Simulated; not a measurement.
## bcc Mo: the defect Mo vacancy + Cr on the Mo site

These are PBE, PAW (plane waves to 420 eV) values and carry that method's errors. Set-up: 54-site cell; 4×4×4 shifted k-points; start: the Mo site; Mo 2.74 Å away; no Hubbard U; not converged in cell size; the relaxation kept the symmetry of the starting site; relaxed from one start, so a lower configuration may exist.

Neighbours after relaxation, in Å: of the emptied site: Mo 2.70, Mo 2.70, Mo 2.70, Mo 2.72, Mo 2.72, Mo 2.72, Mo 2.73, Cr 2.79 (the shell may go on); of the Cr atom: Mo 2.66, Mo 2.69, Mo 2.69, Mo 2.69, Mo 2.71, Mo 2.71, Mo 2.71.

Formation energies E_f are those of the neutral cell. Chemical conditions: host crystal and elements as references (Δμ(Mo) = 0.00 eV, Δμ(Cr) = 0.00 eV; Cr taken from its element, since no compound that bounds it was computed at this level; only phases computed here count, gases as isolated molecules at 0 K). Reference phases: Cr: bcc Cr, antiferromagnetic, Mo: bcc Mo.

The name describes the start; the neighbours show where the atoms ended.

| charge | moment (μB) | point group | largest move off a lattice site (Å) | E_f, host crystal and elements as references (eV) |
|---|---|---|---|---|
| 0 | 0.0 | C3v | 0.06 | 3.37 |

Point groups are those of the whole cell at tolerances of 0.03 and 0.1 Å ("near" where only the looser one holds); none is given for unsettled states.

Starting moments that weren't kept: charge 0 began with 4 μB and ended with 0.0.

All states together cost very roughly 7 core-hours.
